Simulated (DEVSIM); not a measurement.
Device: Cr/ZrO2/p-Si capacitor, at 300 K.

| layer (left to right) | material | thickness (nm) | Na (cm⁻³) |
|---|---|---|---|
| 1 | ZrO2 | 3.40 | - |
| 2 | Si | 1100 | 2.6e17 |

Metal gate on the left, work function 4.5 eV. Fixed charge at the semiconductor interface -1e10 cm⁻² (in units of +e); no interface traps.

Constants are typed, rounded textbook-type inputs, not results; the design itself was drawn at random and stands for no fabricated device. Values at 300 K.

```csv
parameter,ZrO2,Si
gap (eV),5.7,1.124
affinity (eV),2.6,4.05
permittivity,25,11.7
Nc (cm⁻³),-,2.86e19
Nv (cm⁻³),-,3.1e19
```

DEVSIM, 1D Poisson equation in equilibrium, Boltzmann statistics, complete ionisation; no quantum confinement or tunnelling. Metal contacts follow the ideal Schottky-Mott rule: no Fermi-level pinning, no interface dipoles.

Task: Tabulate band edges, carrier densities and field at 0.0 V on the gate.

Result: Energies count from the Fermi level of the right contact; mesh points crowd at the junctions.

| x (μm) | Ec (eV) | Ev (eV) | n (cm⁻³) | p (cm⁻³) | field (V/cm) |
|---|---|---|---|---|---|
| 0.000 | 1.900 | -3.800 | < 1e2 | < 1e2 | 94000 |
| 0.0008335 | 1.908 | -3.792 | < 1e2 | < 1e2 | 94000 |
| 0.001813 | 1.917 | -3.783 | < 1e2 | < 1e2 | 94000 |
| 0.002778 | 1.926 | -3.774 | < 1e2 | < 1e2 | 94000 |
| 0.003924 | 0.492 | -0.632 | 1.5e11 | 7.6e8 | 200000 |
| 0.005445 | 0.522 | -0.602 | 4.9e10 | 2.4e9 | 190000 |
| 0.008337 | 0.575 | -0.549 | 6.2e9 | 1.9e10 | 180000 |
| 0.01645 | 0.707 | -0.417 | 3.7e7 | 3.1e12 | 150000 |
| 0.02926 | 0.862 | -0.262 | 93000 | 1.2e15 | 95000 |
| 0.05363 | 0.986 | -0.138 | 780 | 1.5e17 | 16000 |
| 0.09996 | 1.000 | -0.124 | 450 | 2.6e17 | 62 |
| 0.2377 | 1.000 | -0.124 | 450 | 2.6e17 | ≈ 0 |
| 0.4501 | 1.000 | -0.124 | 450 | 2.6e17 | ≈ 0 |
| 0.7373 | 1.000 | -0.124 | 450 | 2.6e17 | ≈ 0 |
| 0.9469 | 1.000 | -0.124 | 450 | 2.6e17 | ≈ 0 |
| 1.022 | 1.000 | -0.124 | 450 | 2.6e17 | ≈ 0 |
| 1.061 | 1.000 | -0.124 | 450 | 2.6e17 | ≈ 0 |
| 1.082 | 1.000 | -0.124 | 450 | 2.6e17 | ≈ 0 |
| 1.095 | 1.000 | -0.124 | 450 | 2.6e17 | ≈ 0 |
| 1.100 | 1.000 | -0.124 | 450 | 2.6e17 | ≈ 0 |
| 1.102 | 1.000 | -0.124 | 450 | 2.6e17 | ≈ 0 |
| 1.103 | 1.000 | -0.124 | 450 | 2.6e17 | ≈ 0 |
